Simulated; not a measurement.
Mg2FeH6: pressure series

The parent structure is Mg2FeH6 (space group Fm-3m, No. 225; a = 6.344 Å).

Cell and atoms are relaxed at each pressure.

Method: PBEsol/PAW, no SOC.

| case | density | shortest interatomic distance | band gap |
|---|---|---|---|
| base | 2.87 g/cm³ | 1.550 Å | 1.80 eV |
| P = −2 GPa | 2.80 g/cm³ | ___ | ___ |
| P = −1 GPa | 2.84 g/cm³ | 1.552 Å | 1.79 eV |
| P = 0.3 GPa | 2.88 g/cm³ | 1.550 Å | 1.80 eV |
| P = 0.7 GPa | 2.90 g/cm³ | 1.549 Å | 1.80 eV |
| P = 1.5 GPa | 2.93 g/cm³ | 1.548 Å | ___ |
| P = 3 GPa | 2.97 g/cm³ | 1.546 Å | 1.82 eV |
| P = 5 GPa | 3.03 g/cm³ | 1.543 Å | 1.84 eV |
| P = 7.5 GPa | 3.11 g/cm³ | 1.539 Å | 1.85 eV |
| P = 10 GPa | 3.17 g/cm³ | 1.536 Å | 1.87 eV |

Question: Fill in the withheld entries from the trend.

Answer: 
- P = −2 GPa, shortest interatomic distance: 1.554 Å
- P = −2 GPa, band gap: 1.78 eV
- P = 1.5 GPa, band gap: 1.81 eV

Each relaxation kept the symmetry of its starting cell; stability was not tested. Starting moments died away in a run here; a magnetic solution may still exist. Run without spin polarisation: Mg2FeH6.
